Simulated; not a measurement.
## A computed series for SnSe2: response to strain

Take SnSe₂ in the CdI2 type structure (space group P-3m1, No. 164; a = 3.826 Å, c = 6.231 Å; layered, stacked along the Cartesian z axis) as the base. Axes: x lies along a and z along c of the hexagonal cell.

Strains are applied to the cell and any free atomic positions relax; under biaxial strain the out-of-plane vector relaxes too; under stress the whole cell relaxes.

Computed with r2SCAN+rVV10, spin-orbit coupling left out.

Notes on the quantities. energy relative to the base: free energy F; pressure: mean of the normal stresses, compression positive.

```csv
case,energy relative to the base,pressure,gap character,volume per atom
base,0 meV/atom,0.00 GPa,"indirect, K–Γ (71 % along) → k = (0, -1/2, 1/3) in the run's primitive reciprocal basis",26.33 Å³
"biaxial strain −0.83 %, plane normal [001], relaxed out of plane",–,0.74 GPa,"indirect, k = (0, 0.100, 0.167) in the run's primitive reciprocal basis → k = (0, -1/2, 1/3) in the run's primitive reciprocal basis",26.09 Å³
isotropic strain +5.32 %,___,___,___,30.76 Å³
uniaxial strain ε_zz = +0.94 %,+0.2 meV/atom,-0.16 GPa,"indirect, K–Γ (71 % along) → k = (0, -1/2, 1/3) in the run's primitive reciprocal basis",26.58 Å³
tensor shear ε_yz = +1.84 %,+0.9 meV/atom,0.03 GPa,"indirect, Γ–C (29 % along) → k = (-1/2, 0, 1/3) in the run's primitive reciprocal basis",26.32 Å³
"uniaxial stress, 0.5 GPa tension along z",+0.9 meV/atom,–,"indirect, k = (0, 0.100, -0.167) in the run's primitive reciprocal basis → k = (0, -1/2, 1/3) in the run's primitive reciprocal basis",26.83 Å³
```

Task: Some entries are withheld; estimate them.

Result: 
- isotropic strain +5.32 %, energy relative to the base: +69 meV/atom
- isotropic strain +5.32 %, pressure: -4.30 GPa
- isotropic strain +5.32 %, gap character: direct at Γ

Stability under load was not tested beyond the relaxation. k-point labels follow each cell's own Brillouin zone.
